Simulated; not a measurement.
Cell and atoms of amorphous Mo$_{16}$Si$_{32}$:

```
CELL_PARAMETERS angstrom
      9.17115     0.07150     0.04788
      0.07150     8.86955    -0.00770
      0.04788    -0.00770     8.77500
ATOMIC_POSITIONS crystal
  Mo 0.93985 0.55701 0.62335
  Mo 0.25356 0.42094 0.47844
  Mo 0.08149 0.23538 0.97939
  Mo 0.46071 0.75274 0.77007
  Mo 0.46742 0.12550 0.41388
  Mo 0.02304 0.87674 0.56347
  Mo 0.99675 0.22320 0.50779
  Mo 0.84392 0.06149 0.81975
  Mo 0.22324 0.19857 0.23958
  Mo 0.33971 0.04819 0.91532
  Mo 0.73619 0.56788 0.91886
  Mo 0.56894 0.27519 0.84446
  Mo 0.60681 0.88068 0.24600
  Mo 0.17993 0.53997 0.14302
  Mo 0.08027 0.90411 0.04947
  Mo 0.73733 0.19809 0.30860
  Si 0.36636 0.20007 0.66515
  Si 0.79541 0.28686 0.02407
  Si 0.99972 0.01779 0.30464
  Si 0.91688 0.78203 0.83067
  Si 0.66678 0.61723 0.62930
  Si 0.78174 0.02636 0.52278
  Si 0.79351 0.45694 0.40908
  Si 0.81142 0.33573 0.72936
  Si 0.38816 0.67974 0.29362
  Si 0.22350 0.03087 0.47543
  Si 0.27063 0.71160 0.54823
  Si 0.92390 0.68274 0.11959
  Si 0.65954 0.84512 0.95595
  Si 0.33381 0.32134 0.00410
  Si 0.41798 0.49008 0.68415
  Si 0.06262 0.63656 0.38257
  Si 0.49578 0.85989 0.50797
  Si 0.12672 0.36528 0.72088
  Si 0.82316 0.00580 0.10392
  Si 0.31231 0.75106 0.00966
  Si 0.47099 0.53274 0.95725
  Si 0.65398 0.59077 0.20349
  Si 0.59396 0.33350 0.54810
  Si 0.98834 0.34159 0.23836
  Si 0.54204 0.13522 0.10793
  Si 0.19229 0.83075 0.78744
  Si 0.33697 0.94925 0.19953
  Si 0.99976 0.49509 0.92136
  Si 0.11056 0.08277 0.74737
  Si 0.57876 0.01154 0.73332
  Si 0.44836 0.38743 0.26633
  Si 0.80833 0.76026 0.41297
```

Level of theory: PBE, scalar-relativistic without spin-orbit coupling (plane waves to 420 eV, PAW). Neutral PBE cell, which sets geometry, pressure and energy: sampling: a 2×2×2 Γ-centred mesh; Fermi-Dirac width 0.1 eV; no spin polarisation.

Preparation: random packing, a CHGNet melt and quench, and a DFT relaxation. The hot cell started wider than the set density and was brought back towards it in steps. It is the lowest in DFT energy of 2 quenches. It is a model cell: composition and starting density were chosen by hand, and all elements were melted together. No dispersion term was used. Its density started from a set value of 5.63 and ended at 5.66 g/cm³. Cooling (nominally 200 K/ps over its main leg) ran many orders faster than in experiment, which tends to leave more defects and strain. A cell of this size samples the disorder only roughly. Volume and shape were free in the relaxation.

**Question.** Give the pressure, the energy against reference phases and the spacing of the highest filled and lowest empty levels.

**Answer.** 
Pressure on a 2×2×2 Γ-centred mesh: 0.12 GPa
Largest force and stress component on that mesh (the relaxation ran on one k-point at (1/4, 1/4, 1/4)): 0.42 eV/Å and 0.3 GPa
Energy relative to tetragonal MoSi2 (lowest mix at this level among the phases computed, not always the ambient ones): 0.447 eV/atom
Gap on a 2×2×2 Γ-centred mesh (PBE): within the smearing (under twice its width)

Cut-offs for bonds: Mo-Mo 3.60 Å, Mo-Si 2.96 Å, Si-Si 2.74 Å.
